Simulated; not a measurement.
Reference: AlSb (F-43m), PBEsol with spin-orbit coupling, rigid bands (plane waves, PAW); axes and stresses refer to this cell.

```
CELL_PARAMETERS angstrom
      0.00000     3.07875     3.07875
      3.07875     0.00000     3.07875
      3.07875     3.07875     0.00000
ATOMIC_POSITIONS crystal
  Al 0.00000 0.00000 0.00000
  Sb 0.75000 0.75000 0.75000
```

The hole conductivity mass is 0.39 mₑ, the Seebeck coefficient, n-type 1e19 cm⁻³ comes out as -327 μV/K and the electron conductivity mass is 0.36 mₑ.

| Change | hole conductivity mass | Seebeck coefficient, n-type 1e19 cm⁻³ | electron conductivity mass |
|---|---|---|---|
| functional PBE, cell relaxed with it | ? | ? | 0.23 mₑ |
| hydrostatic pressure 2 GPa | 0.38 mₑ | -318 μV/K | 0.36 mₑ |
| hydrostatic pressure 5 GPa | ? | -307 μV/K | 0.35 mₑ |

Question: Some entries are withheld; supply them.

Answer: 
- functional PBE, cell relaxed with it, hole conductivity mass: 0.41 mₑ
- functional PBE, cell relaxed with it, Seebeck coefficient, n-type 1e19 cm⁻³: -337 μV/K
- hydrostatic pressure 5 GPa, hole conductivity mass: 0.37 mₑ

Masses are for dilute carriers at 300 K, harmonic means over directions unless an axis is named. Seebeck coefficients are for the stated density at 300 K, with one relaxation time for all states and whether or not that doping can be reached. Stresses and pressures are the targets of the relaxation.  The structure type is held under load, also where the real crystal would transform.
